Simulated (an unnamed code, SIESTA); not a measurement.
# One structure in several programs: NiGe (Pnma, 8 atoms in the cell)

Self-consistent single point.

```xyz
8
Lattice="5.2971 0.0000 0.0000 0.0000 3.4299 0.0000 0.0000 0.0000 5.7355" Properties=species:S:1:pos:R:3 pbc="T T T"
Ni     2.6779     0.8575     3.9617
Ni     2.6192     2.5724     1.7738
Ni     5.2678     2.5724     1.0939
Ni     0.0293     0.8575     4.6416
Ge     3.6532     0.8575     0.4989
Ge     1.6439     2.5724     5.2367
Ge     4.2925     2.5724     3.3666
Ge     1.0047     0.8575     2.3689
```

Shared settings, as the unnamed code writes them: kpoints.mp_grid.grid = 4 5 3; magnetization.spin_orbit = true; scf.occupations.method = fermi_dirac; scf.occupations.width = 0.05 eV. Potentials and cutoffs stand in the table.

```json
[
 {"code": "unnamed code", "model": "PBE with spin-orbit coupling, PAW files", "pressure (GPa)": "8.40", "largest force (eV/Å)": "0.114", "cutoff": "420 eV"},
 {"code": "SIESTA", "model": "GGA PBE with spin-orbit coupling, numerical atomic orbitals DZP, PseudoDojo PBE fully relativistic norm-conserving potentials (rewritten from UPF to PSML)", "pressure (GPa)": "–", "largest force (eV/Å)": "0.266", "cutoff": "grid 350 Ry"}
]
```

Size of the force on each atom (eV/Å): Sizes of forces hide their directions.

```csv
code,Ni1,Ni2,Ni3,Ni4,Ge5,Ge6,Ge7,Ge8
unnamed code,0.114,0.114,0.114,0.114,0.104,0.104,0.104,0.104
SIESTA,0.266,0.266,0.266,0.266,0.137,0.137,0.137,0.137
```

A dash marks a value that a program does not give, or that is left out as unsure. The unnamed code's pressure is given without the Pulay correction for the finite cutoff; with it, the pressure is 8.51 GPa.

The spread over the programs that give each value: largest force within 0.152 eV/Å.

SIESTA uses small atom-centred bases, whose incompleteness enters pressures, forces and empty levels differently from a plane-wave cutoff.

The shared mesh is coarse (it stands for a supercell whose shortest vector is 17 Å), so the values are not converged in it.

The starting cell comes from a database of computed structures (which also holds hypothetical and non-ambient phases and stackings), without a prior relaxation at this level. Its lattice was rescaled by a random factor within 2.5 % of one.

Left out of this page: Elk (not drawn, or without a comparable value).

Keys are those of the unnamed code.
